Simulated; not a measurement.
## 1T (CdI2-type) CoBr2

Computed with RPBE (PAW).

Numerical settings: plane-wave cutoff 520 eV, spin-polarised with parallel moments, scalar-relativistic PAW data made under PBE.

Cell: measured lattice: a = 3.6900 Å, b = 3.6900 Å, c = 6.1200 Å, α = 90.00°, β = 90.00°, γ = 120.00°.

```
Item                                              Result
-----------------------------------------------  -------
magnetic moment (largest site, within a sphere)  2.46 μB
```

Note: the magnetic order was assumed, not searched for or taken from measurement; cell and atoms aren't relaxed at this level (largest force 0.47 eV/Å).

Moments are spin moments.

Computed values are for the static lattice.

The result took about 40 core-seconds (a rough figure).
